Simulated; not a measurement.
Start of a relaxation of (B,Al)N alloy cell Al3B5N8 (wurtzite start), prepared with a machine-learned potential:

```yaml
crystal:
  lattice:
    - [5.57334, 0.00000, 0.00000]
    - [0.00000, 4.81894, -0.00006]
    - [0.00000, -0.00006, 4.53044]
  atoms:
    - { symbol: B, position: [0.00000, 0.32988, 0.01804] }
    - { symbol: B, position: [0.50000, 0.34821, 0.00960] }
    - { symbol: B, position: [0.26171, 0.82886, 0.00911] }
    - { symbol: B, position: [0.73829, 0.82886, 0.00911] }
    - { symbol: Al, position: [0.26144, 0.16505, 0.50214] }
    - { symbol: Al, position: [0.73856, 0.16505, 0.50214] }
    - { symbol: B, position: [0.50000, 0.66797, 0.47753] }
    - { symbol: Al, position: [0.00000, 0.66796, 0.49715] }
    - { symbol: N, position: [0.00000, 0.32181, 0.34796] }
    - { symbol: N, position: [0.50000, 0.37452, 0.34720] }
    - { symbol: N, position: [0.27728, 0.81740, 0.34922] }
    - { symbol: N, position: [0.72273, 0.81740, 0.34922] }
    - { symbol: N, position: [0.25426, 0.16540, 0.91034] }
    - { symbol: N, position: [0.74574, 0.16540, 0.91034] }
    - { symbol: N, position: [0.50000, 0.66807, 0.85860] }
    - { symbol: N, position: [0.00000, 0.66815, 0.91030] }
```

The numbers are results of PBE (plane waves to 420 eV, PAW), not measurements. No spin–orbit coupling. Its k-point mesh 3×4×4, Fermi–Dirac width 0.01 eV.

Held fixed: nothing of the cell; free forces relaxed under 0.03 eV/Å.

**Question.** What does it relax into, and how much energy is released?

**Answer.** The energy falls by 0.051 eV, and the end has space group Pm, which the start had and the run cannot lower.

```yaml
crystal:
  lattice:
    - [5.60605, 0.00000, 0.00000]
    - [0.00000, 4.82943, 0.00228]
    - [0.00000, 0.00215, 4.54961]
  atoms:
    - { symbol: B, position: [0.00000, 0.32950, 0.01686] }
    - { symbol: B, position: [0.50000, 0.34573, 0.01008] }
    - { symbol: B, position: [0.25890, 0.82996, 0.00989] }
    - { symbol: B, position: [0.74110, 0.82996, 0.00989] }
    - { symbol: Al, position: [0.25996, 0.16658, 0.49892] }
    - { symbol: Al, position: [0.74004, 0.16658, 0.49892] }
    - { symbol: B, position: [0.50000, 0.66724, 0.47746] }
    - { symbol: Al, position: [0.00000, 0.66713, 0.49495] }
    - { symbol: N, position: [0.00000, 0.32220, 0.34771] }
    - { symbol: N, position: [0.50000, 0.37411, 0.34996] }
    - { symbol: N, position: [0.27829, 0.81736, 0.35200] }
    - { symbol: N, position: [0.72171, 0.81736, 0.35200] }
    - { symbol: N, position: [0.25243, 0.16555, 0.90860] }
    - { symbol: N, position: [0.74757, 0.16555, 0.90860] }
    - { symbol: N, position: [0.50000, 0.66682, 0.86306] }
    - { symbol: N, position: [0.00000, 0.66837, 0.90913] }
```
